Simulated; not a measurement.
## HCl on the (110) surface of silicon (H on every dangling bond; a constructed slab, bottom: 2 Si), one in a cell of 42 Å², started at the site 'hollow H-H-H'

Computed with PBE with D3(BJ) dispersion (plane waves to 420 eV, PAW).

Model: 34-atom slab, 12.1 Å thick at the start with caps and adatoms under the adsorbate (thin: gaps and levels are the slab's own), 3x4x1 mesh, Fermi-Dirac 0.01 eV, dipole correction, 16 atoms held, the rest relaxed; no symmetry held; no spin, no spin-orbit, no U. At the end no host atom lies within bonding distance. In D3-corrected PBE it is, or lies within 0.03 eV of, the lowest of the starts that converged.

```json
{
  "adsorption energy against HCl(g)": "-0.17 eV",
  "change_of_the_step_from_the_bottom_to_the_top_vacuum_level_against_the_clean_slab": "0.79 eV",
  "energy_released_by_relaxation": "0.099 eV",
  "height of the binding atom over the mean of the host atoms within 0.3 Å of the top one": "2.355 Å",
  "nearest_host_atoms_of_the_binding_atom": "H at 3.05 Å, H at 3.12 Å, H at 3.22 Å",
  "largest_move_of_a_host_atom": "0.11 Å",
  "cost": "roughly 11 core-minutes"
}
```

A negative adsorption energy means that the adsorbate is more stable on the surface than in its reference.
